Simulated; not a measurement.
N on the 1x1 (0001) surface of epsilon TaN (cut with top plane 2 Ta), one in a 1x1 cell, energies for each (23.7 Å²). Energies are against ½ N2(g), without zero-point or thermal terms; each row is named by its start. No converged result for: 1 more start.

Host crystal: epsilon TaN, a metal or without a clear band gap (PBE).

Computed with PBE (plane waves to 420 eV, PAW).

Set-up: 21 atoms, 8.7 Å thick at the start under the adsorbate (thin: gaps and levels are the slab's own); mesh 6x6x1; 0.1 eV smearing; dipole correction on; 8 atoms held, the rest relaxed; each run with such symmetry as its start has; no spin, no spin-orbit, no U, no dispersion correction.

A negative adsorption energy means that the adsorbate is more stable on the surface than in its reference. Starts that drift may end in the same place. Heights count from the host atoms within 0.3 Å of the top one.

| starting site | E_ads (eV) | height (Å) | nearest host atom (Å) | bonded to | Δ work function (eV) | lateral drift (Å) |
|---|---|---|---|---|---|---|
| over Ta at depth 1.4 Å | 0.26 | 0.60 | Ta 1.93 | Ta | 0.01 | 0.0 |
| over N at depth 1.4 Å | -2.38 | 1.26 | Ta 1.92 | 2 Ta | 1.13 | 0.6 |
| hollow beside Ta | -2.38 | 1.26 | Ta 1.92 | 2 Ta | 1.13 | 1.5 |
